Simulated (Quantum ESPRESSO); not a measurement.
Quantum ESPRESSO run on CoPS3 (C2/m, 10 atoms in the cell): self-consistent single point.

Method of the run: PBEsol, PSlibrary ultrasoft (PBE) pseudopotentials (plane waves; Quantum ESPRESSO 7.5).

```yaml
crystal:
  lattice:
    - [2.88521, -4.99643, 0.00000]
    - [2.88521, 4.99643, 0.00000]
    - [-1.92947, 0.00000, 6.58267]
  atoms:
    - { symbol: Co, position: [0.33328, 0.66672, 0.50000], spin: 3.0 }
    - { symbol: Co, position: [0.66672, 0.33328, 0.50000], spin: 3.0 }
    - { symbol: P, position: [0.05565, 0.05565, 0.66432] }
    - { symbol: P, position: [0.94435, 0.94435, 0.33568] }
    - { symbol: S, position: [0.07270, 0.42738, 0.71739] }
    - { symbol: S, position: [0.92730, 0.57262, 0.28261] }
    - { symbol: S, position: [0.57262, 0.92730, 0.28261] }
    - { symbol: S, position: [0.42738, 0.07270, 0.71739] }
    - { symbol: S, position: [0.28110, 0.28110, 0.28185] }
    - { symbol: S, position: [0.71890, 0.71890, 0.71815] }
```
(The spins are starting values, not results.)

Reference input (self-consistent single point, DFT, PBEsol, plane waves, PSlibrary ultrasoft (PBE) pseudopotentials): ecutwfc = 50 Ry; ecutrho = 300 Ry; occupations = smearing; smearing = gauss; degauss = 0.0073499 Ry; nspin = 2; input_dft = pbesol; K_POINTS = automatic 4 4 3 0 0 0; conv_thr = 1e-10 Ry; mixing_beta = 0.2. This run's input differs from it in these lines:

```diff
@@ -15,3 +15,3 @@
    smearing = 'gauss'
-   degauss = 0.0073499
+   degauss = 0.000146997
    nspin = 2
```

Log, with long lists cut:

```
     Self-consistent Calculation

     iteration #  1     ecut=    50.00 Ry     beta= 0.20

     total energy              =    -304.60605352 Ry
     estimated scf accuracy    <       2.13551772 Ry

     total magnetization       =     2.00 Bohr mag/cell
     absolute magnetization    =     2.11 Bohr mag/cell

     iteration #  2     ecut=    50.00 Ry     beta= 0.20

     total energy              =    -304.81659511 Ry
     estimated scf accuracy    <       3.33527240 Ry

     total magnetization       =     5.73 Bohr mag/cell
     absolute magnetization    =     5.92 Bohr mag/cell

     iteration #  3     ecut=    50.00 Ry     beta= 0.20

   [... lines left out ...]

   [... 95 blocks of this kind left out ...]

     iteration # 99     ecut=    50.00 Ry     beta= 0.20

     total energy              =    -305.16749065 Ry
     estimated scf accuracy    <       0.00000695 Ry

     total magnetization       =     1.89 Bohr mag/cell
     absolute magnetization    =     2.08 Bohr mag/cell

     iteration #100     ecut=    50.00 Ry     beta= 0.20

     total energy              =    -305.16749218 Ry
     estimated scf accuracy    <       0.00000165 Ry

     total magnetization       =     1.91 Bohr mag/cell
     absolute magnetization    =     2.10 Bohr mag/cell
     End of self-consistent calculation

     convergence NOT achieved after 100 iterations: stopping

   JOB DONE.
```

The run ended unconverged after 100 iterations. Both Co spins started parallel, without a Hubbard U, and after a high moment at iteration 2 the run ended near a ferromagnetic low-moment state. Real CoPS3 is an antiferromagnet with high-spin Co2+, so this isn't its magnetic ground state.

The starting cell comes from a database of computed structures (which also holds hypothetical and non-ambient phases and stackings), without a prior relaxation at this level.

Cost on one core of a shared machine: roughly 40 min.
